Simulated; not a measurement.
H on the 1x1 (111) surface of fcc Pd, one in a 2x2 cell, energies for each (26.9 Å²). Energies are against ½ H2(g), without zero-point or thermal terms; each row is named by its start.

Computed with PBE (plane waves to 420 eV, PAW).

Set-up: 17 atoms, 6.8 Å thick at the start under the adsorbate (thin: gaps and levels are the slab's own); mesh 6x6x1; 0.1 eV smearing; dipole correction on; 8 atoms held, the rest relaxed; each run with such symmetry as its start has; no spin, no spin-orbit, no U, no dispersion correction.

A negative adsorption energy means that the adsorbate is more stable on the surface than in its reference. Heights count from the host atoms within 0.3 Å of the top one.

| starting site | E_ads (eV) | height (Å) | nearest host atom (Å) | bonded to | Δ work function (eV) | lateral drift (Å) |
|---|---|---|---|---|---|---|
| top Pd | -0.07 | 1.57 | Pd 1.54 | Pd | 0.14 | 0.0 |
| hollow Pd-Pd-Pd over Pd at depth 2.3 Å | -0.57 | 0.80 | Pd 1.81 | 3 Pd | 0.09 | 0.0 |
| hollow Pd-Pd-Pd over Pd at depth 4.5 Å | -0.62 | 0.79 | Pd 1.81 | 3 Pd | 0.08 | 0.0 |
| bridge Pd-Pd (span 2.8 Å) | -0.62 | 0.80 | Pd 1.81 | 3 Pd | 0.08 | 0.8 |
